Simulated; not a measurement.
Functionals compared on a F vacancy (surface) in a 2x2 cell of the 1x1 (111) surface of fluorite (cut with top plane F), in the program (plane waves, PAW). The structure was relaxed with PBE; the other rows are single points on it, each with its references at the same level. Formation energies are for the neutral vacancy, with the removed F counted as half an F2 molecule. Cutoff 420 eV (500 eV for r2SCAN). The points keep PBE's geometry, so the relaxation of a polaron and the settling of charge on one site are left out. All three functionals used the mesh 3x3x1 for the slab with the vacancy.

Host crystal: fluorite (CaF2), with a band gap (PBE, scalar-relativistic without spin-orbit coupling).

Model: 35-atom slab, 8.0 Å thick at the start (thin: gaps and levels are the slab's own), 3x3x1 mesh, Fermi-Dirac 0.01 eV, dipole correction, 8 atoms held, the rest relaxed; symmetry of the start imposed; spin-polarised from one start with parallel moments (other orders not tried), ending with about 1.0 μB a cell; orders that need a larger cell were not tried, no spin-orbit, no U. These notes are the PBE run's. r2SCAN: The program's check for a lower electronic state was not made. HSE06: The program's check for a lower electronic state was not made.

```
functional  formation energy (eV)  gap of the slab on its k-mesh (eV)  highest filled level below the top vacuum level (eV)  magnetic moment of the cell (μB)
----------  ---------------------  ----------------------------------  ----------------------------------------------------  --------------------------------
PBE                          6.31                                0.51                                                  2.99                              1.00
r2SCAN                        ___                                 ___                                                   ___                              1.00
HSE06                        6.50                                1.20                                                  3.30                              1.00
```

### Question
Some entries are withheld; supply them.

### Answer

- r2SCAN, formation energy (eV): 6.59
- r2SCAN, gap of the slab on its k-mesh (eV): 0.93
- r2SCAN, highest filled level below the top vacuum level (eV): 3.12

The program is a code for electronic structure.
